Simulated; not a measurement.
The parent structure is YN in the rock salt structure (space group Fm-3m, No. 225; a = 4.8198 Å). Axes: x, y, z lie along the cube axes.

Level of theory: LDA, PAW, 420 eV (spin-orbit coupling left out).

For the base:

```
Item                            Result
-----------------------------  -------
Shortest interatomic distance  2.410 Å
```

One thing is altered: compressive biaxial strain of 0.50 % in the plane normal to [001], as in epitaxy on a mismatched substrate; the out-of-plane cell vector and the atoms relax.

### Question
Estimate the effect on the energy relative to the base.

### Answer
The energy increases by 1.0 meV/atom.

A case with no gap was solved on a k-mesh chosen for an insulator, which is coarse for it. Whether these cells are dynamically stable was not tested. All final runs are without spin polarisation.
